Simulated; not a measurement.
Slabs of growing thickness of the unreconstructed (110) surface of NiAl (top plane Al + Ni, bottom plane Al + Ni), cut through 8 bonds a cell (first and second neighbours both counted): one cell (area 11.831 Å²), one k-mesh (13x9x1), Fermi-Dirac smearing 0.1 eV, no spin, all atoms relaxed, both faces alike. ε = E − N × (-3189.19 eV), an offset taken to keep the numbers short.

The numbers are results of PBE (plane waves to 420 eV, PAW), not measurements.

| atoms N | ε (eV) | work function (eV) |
|---|---|---|
| 8 | 1.714 | 4.73 |
| 10 | 1.570 | 4.74 |
| 12 | 1.419 | 4.76 |
| 14 | 1.281 | 4.75 |
| 16 | 1.126 | 4.75 |
| 20 | 0.819 | 4.75 |
| 24 | 0.524 | 4.75 |
| 32 | ? | 4.75 |

### Question
Fit ε = 2Aγ + N δ to the rows given, find the surface energy γ and predict ε for the thickest slab.

### Answer
Least squares gives δ = -0.0746 eV an atom and an intercept of 2.316 eV, so γ = 2.316/(2 × 11.831) eV/Å² × 16.02 = 1.57 J/m². For N = 32: 2.316 + 32 × (-0.0746) = -0.071 eV; the run gave -0.082 eV, 0.011 eV from the prediction. Against a separate bulk run in a cell laid along the same planes the thickest slab gives γ = 1.57 J/m².

Left out: N = 4, N = 6 (under 5 Å); 2 runs of this family that did not converge or found no flat vacuum level.
